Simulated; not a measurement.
ZnTe: biaxial strain +1.35 %, plane normal [111], relaxed out of plane

Start from ZnTe in the zinc blende structure (space group F-43m, No. 216; a = 6.115 Å). Axes: x, y, z lie along the cube axes.

One thing is altered: biaxial strain +1.35 %, plane normal [111], relaxed out of plane (Cartesian); in-plane vectors clamped, the third vector and the atoms free.

Level of theory: r2SCAN/PAW, no SOC, earlier PAW set. Settings: 9×9×9 k-points, 0.05 eV Fermi–Dirac smearing.

```tsv
quantity	base	changed	shift
volume per atom	28.58 Å³	29.14 Å³	+0.56 Å³
space group	F-43m (No. 216)	R3m (No. 160)	–
shortest interatomic distance	5.004 bohr	5.009 bohr	+0.0057 bohr
energy relative to the base (free energy F)	0 meV/atom	+3.3 meV/atom	+3.3 meV/atom
band gap	1.78 eV	1.60 eV	-0.18 eV
gap character	direct at Γ	direct at Γ	–
electron mass (principal values)	0.11 mₑ (at Γ)	0.10, 0.10, 0.11 mₑ (at Γ)	–
hole mass (principal values)	–	0.089, 1.1, 1.1 mₑ (at Γ)	–
valence-band top at Γ (three highest levels, from the VBM)	0.00, 0.00, 0.00 eV	0.00, -0.12, -0.12 eV	–
valley order (the lowest conduction-band minima on the path, energy above the VBM, named in the base's zone)	Γ 1.78 eV; L along ⟨111⟩ 2.20 eV; a point along ⟨100⟩, about 0.9 Å⁻¹ from Γ 2.55 eV	Γ 1.60 eV; L along [111] 1.93 eV; L along [1-1-1] 2.15 eV; a point along [001], about 0.9 Å⁻¹ from Γ 2.47 eV	–
out-of-plane strain	–	-0.75 %	–
ratio −ε⊥/ε∥	–	0.55	–
```

Final structure (turned so that z lies along the plane normal):

```
ZnTe
1.0
    4.38211     0.00000     0.00000
    2.19106     3.79502     0.00000
    2.19106    -1.26501     3.50392
Te Zn
1 1
Cartesian
  4.38211   2.53001   0.86457
  0.00000   0.00000   0.01141
```

Cost of the whole job for the changed cell (relaxation, final SCF and bands): about 90 core-seconds (a rough figure).

With Te present, leaving out spin-orbit coupling can change the band edges. Effective masses come from finite differences of ±0.01 Å⁻¹. One number stands for values within 4 % of each other. Stability against distortions was not tested. Labels are those of the standard path for the cell's own space group.
